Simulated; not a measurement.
Cubic perovskite SrZrO₃ (cubic high-temperature phase) was calculated with r²SCAN (PAW).

Numerical settings: plane-wave cutoff 560 eV, 8×8×8 k mesh, Fermi–Dirac smearing 0.01 eV, scalar-relativistic PAW data made under PBE.

Cell (relaxed at this level):

```
CELL_PARAMETERS angstrom
      4.14738     0.00000     0.00000
      0.00000     4.14738     0.00000
      0.00000     0.00000     4.14738
ATOMIC_POSITIONS crystal
  Sr 0.50000 0.50000 0.50000
  Zr 0.00000 0.00000 0.00000
  O  0.50000 0.00000 0.00000
  O  0.00000 0.50000 0.00000
  O  0.00000 0.00000 0.50000
```

Q: Predict the band gap and smallest direct gap on the k points sampled.

A: 
band gap: 3.90 eV
smallest direct gap on the k points sampled: 4.22 eV

Note: held by symmetry at 0 K, a high-temperature phase can be a saddle point.

Spin–orbit coupling is not included.

Cost on a shared machine: around 22 core-seconds (rough).
